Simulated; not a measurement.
Step 1 of the relaxation of H interstitial started at a bond centre in 4H silicon carbide, charge −1: positions (Å) and forces (eV/Å). Method: PBE, PAW (plane waves to 420 eV). 2×2×2 shifted k-points, no spin polarisation. The relaxation began from the geometry relaxed at the charge before, with small random moves. In it, H has already left the bond centre and sits in the open channel, with three Si atoms nearest. Other starts of this defect can end lower.

```
97
Lattice="9.2823 0.0000 0.0000 0.0000 10.7182 0.0000 0.0000 0.0000 10.1293" Properties=species:S:1:pos:R:3:forces:R:3 pbc="T T T"
Si    -0.0140     0.0285     5.0970    0.1464   -1.0410   -0.5614
Si    -0.0149    -0.0032    10.1355   -0.1800   -0.0186    0.7869
Si     0.0204     1.7767     2.5782    1.3923   -0.7320    0.0048
Si    -0.0163     3.5740     7.6200    0.0609    0.0590   -0.2434
Si     1.5512     0.9184     7.6262   -0.6990   -0.3215   -0.3336
Si     1.5165     2.6962     5.0609    0.2418   -0.4017    0.3540
Si     1.5260     2.6837    10.1348    0.2029    0.0929    0.8515
Si     1.5259     4.4738     2.5468    0.2107   -0.4802   -0.3204
C     -0.0300     0.0203     1.9053   -0.9620   -1.1528   -0.6329
C     -0.0366    -0.0026     6.9546    0.4793    0.5611    1.0246
C     -0.0090     1.7537     4.4741   -0.9117    1.3726    0.1854
C     -0.0194     3.5770     9.5141   -0.0934   -0.1168   -0.1523
C      1.5287     0.8925     9.5227    0.1049    0.0468   -0.3622
C      1.5582     2.6865     1.9144   -0.3408    1.1533   -0.7332
C      1.5525     2.7080     6.9869   -0.5891   -0.4114   -0.2549
C      1.5264     4.4685     4.4552   -0.0996    0.3241   -0.0892
Si    -0.0200     5.3607     5.0837    0.0028    0.0202   -0.1386
Si    -0.0179     5.3539    10.1431    0.1202    0.0537    0.3336
Si    -0.0115     7.1479     2.5513   -0.0631   -0.0499   -0.1279
Si    -0.0370     8.9525     7.6294    0.5672   -0.4880   -0.5780
Si     1.5290     6.2428     7.6170    0.0291    0.3437   -0.0955
Si     1.5297     8.0163     5.0499   -0.0726    0.7499    0.7779
Si     1.5266     8.0370    10.1454    0.1117    0.0996    0.1147
Si     1.5166     9.8322     2.5803    0.2629    2.1416   -0.4035
C     -0.0152     5.3596     1.9206   -0.1749    0.2076   -0.1372
C     -0.0134     5.3540     6.9767   -0.1494    0.0695    0.1513
C     -0.0184     7.1474     4.4543   -0.1511   -0.2560   -0.0956
C     -0.0195     8.9269     9.5122    0.0301    0.0770    0.1219
C      1.5269     6.2531     9.5213    0.0332   -0.1397   -0.0735
C      1.5313     8.0359     1.9133   -0.0655   -0.1522    0.0158
C      1.5343     8.0313     6.9784   -0.2517    0.0057   -0.0027
C      1.5075     9.8283     4.4425    0.4523   -0.9674    1.0972
Si     3.0682    -0.0128     5.1235   -0.3012    0.3926   -1.5829
Si     3.0840    -0.0060    10.1320    0.0426    0.0097    0.7948
Si     3.0883     1.7833     2.5707   -1.8056   -1.1537    0.1529
Si     3.0782     3.5697     7.6110    0.3421    0.2137    0.2152
Si     4.6312     0.8890     7.6134   -0.2038   -0.0698   -0.1010
Si     4.6328     2.6784     5.0809   -0.7529   -0.0391    0.1490
Si     4.6236     2.6719    10.1501   -0.0303    0.1268    0.2028
Si     4.6188     4.4618     2.5491    0.1423   -0.1448   -0.0958
C      3.0982    -0.0087     1.8953    0.5290   -0.4937   -0.2566
C      3.0492    -0.0078     6.9664    0.6879    0.0829    0.9238
C      3.0531     1.8064     4.4619    1.1824   -0.1151    0.6373
C      3.0825     3.5697     9.5210   -0.0181    0.0840   -0.2572
C      4.6276     0.8959     9.5206    0.1054   -0.1167   -0.3361
C      4.6231     2.6702     1.9177    0.3133    0.2667   -0.0291
C      4.6226     2.6758     6.9793    0.2624    0.0269    0.1175
C      4.6220     4.4606     4.4531    0.1271    0.1797    0.0594
Si     3.0752     5.3544     5.0846    0.0275   -0.0547   -0.1507
Si     3.0749     5.3612    10.1471   -0.0172   -0.2127    0.1411
Si     3.0751     7.1416     2.5465    0.1130    0.0936   -0.0983
Si     3.0830     8.9242     7.6152   -0.4346   -0.0576   -0.0466
Si     4.6233     6.2519     7.6103   -0.0104   -0.0457    0.0644
Si     4.6218     8.0376     5.0781    0.0583   -0.0354   -0.0154
Si     4.6266     8.0307    10.1471   -0.1138    0.1770    0.0650
Si     4.6349     9.8181     2.5475   -0.6172    0.2492   -0.3499
C      3.0850     5.3609     1.9175   -0.0995    0.0996   -0.0133
C      3.0779     5.3555     6.9746    0.0641    0.0160    0.1513
C      3.0784     7.1368     4.4529    0.1248   -0.0699   -0.1238
C      3.0783     8.9317     9.5154   -0.0013   -0.1935   -0.1447
C      4.6221     6.2459     9.5187    0.1173    0.0756   -0.0917
C      4.6275     8.0368     1.9115    0.1268   -0.2001    0.1413
C      4.6211     8.0386     6.9815    0.1829   -0.0400   -0.0527
C      4.6263     9.8169     4.4498   -0.1761   -0.0108    0.2492
Si     6.1529    -0.0174     5.1075    0.4788   -0.0852   -0.8784
Si     6.1763     0.0000    10.1492   -0.1457    0.0150    0.0951
Si     6.1509     1.7700     2.5737    0.6585    0.5229   -0.6727
Si     6.1701     3.5682     7.6215   -0.1031    0.0489   -0.0738
Si     7.7317     0.9233     7.6243   -0.4392   -0.5226   -0.4803
Si     7.7227     2.6484     5.0800   -0.1698    0.4188   -0.3537
Si     7.7236     2.6804    10.1489   -0.0834   -0.0281    0.3659
Si     7.7213     4.4627     2.5537   -0.0137    0.0593   -0.1575
C      6.1752    -0.0030     1.9199   -0.3468    0.1253   -0.0702
C      6.1629    -0.0289     6.9556    0.2096    0.7224    0.9746
C      6.1376     1.7721     4.4557    0.7020   -0.1703    0.2554
C      6.1680     3.5681     9.5245    0.1494    0.0294   -0.1149
C      7.7146     0.8878     9.5154    0.0961    0.2780   -0.1281
C      7.7448     2.7027     1.9166   -0.6036   -0.6252    0.2441
C      7.7138     2.6986     6.9524    0.0242   -0.2373    0.7331
C      7.7219     4.4668     4.4514   -0.0847   -0.2984    0.1582
Si     6.1725     5.3583     5.0766    0.0342   -0.0295    0.0312
Si     6.1771     5.3553    10.1482   -0.1475   -0.0571    0.1184
Si     6.1762     7.1384     2.5527   -0.1717    0.0042   -0.1495
Si     6.1740     8.9317     7.6191   -0.0458   -0.2204   -0.1519
Si     7.7163     6.2476     7.6193    0.1398    0.1470   -0.2090
Si     7.7277     8.0678     5.0690   -0.0869   -0.7234    0.3504
Si     7.7211     8.0342    10.1421   -0.0629    0.1087    0.2628
Si     7.6795     9.8264     2.5397    1.3557    0.1724    0.1276
C      6.1676     5.3576     1.9166    0.0944   -0.0093    0.0196
C      6.1738     5.3549     6.9853   -0.1021    0.0610   -0.1038
C      6.1731     7.1469     4.4515    0.0785    0.0445    0.1475
C      6.1704     8.9349     9.5167    0.0561   -0.1069    0.0645
C      7.7235     6.2486     9.5185   -0.1086    0.0146   -0.0086
C      7.7152     8.0339     1.9211   -0.0381   -0.0314   -0.1832
C      7.7185     8.0411     6.9806   -0.0846   -0.1250    0.0227
C      7.7457     9.8085     4.4719   -0.8293    0.8596   -0.4659
H      1.5347     0.9002     3.2647   -0.0213   -0.0511   -0.5714
```

The cell's energy here lies 0.95 eV above the relaxed end, reached after 5 steps.
